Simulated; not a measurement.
Consider the following.

End structure of a slab of composition Al8(O3F2)3 (23 atoms a cell, 8.6 Å from the lowest to the highest atom), a constructed model, named by its composition alone, at the in-plane lattice given:

```
CELL_PARAMETERS angstrom
      4.80503     0.00000     0.00000
     -2.40251     4.16128     0.00000
      0.00000     0.00000    28.00000
ATOMIC_POSITIONS crystal
  Al 0.33333 0.66667 0.31888
  Al 0.66667 0.33333 0.39356
  Al 0.33333 0.66667 0.41241
  Al 0.00000 0.00000 0.33020
  Al 0.00000 0.00000 0.47131
  Al 0.33333 0.66667 0.55352
  Al 0.00000 0.00000 0.56484
  Al 0.66667 0.33333 0.49016
  F  0.67995 0.96267 0.28852
  F  0.03733 0.71728 0.28852
  F  0.28272 0.32005 0.28852
  O  0.36078 0.33333 0.44186
  O  0.64267 0.66712 0.36353
  O  0.66667 0.02744 0.44186
  O  0.33288 0.97555 0.36353
  O  0.97256 0.63922 0.44186
  O  0.02445 0.35733 0.36353
  F  0.05061 0.70400 0.59520
  O  0.30889 0.99955 0.52019
  F  0.29600 0.34661 0.59520
  O  0.00045 0.30934 0.52019
  F  0.65339 0.94939 0.59520
  O  0.69066 0.69111 0.52019
```

Model: 23-atom slab, 6x6x1 mesh, Fermi-Dirac 0.025 eV, dipole correction, single point; on the structure that PBE left under its start's symmetry; no spin, no spin-orbit, no U.

Q: Give the highest filled level below the top vacuum level at the level r2SCAN, at the PBE geometry run with an electronic-structure code.

A: 9.35 eV

Q: Give the gap of the slab on its k-mesh at the level r2SCAN, at the PBE geometry.

A: 7.20 eV
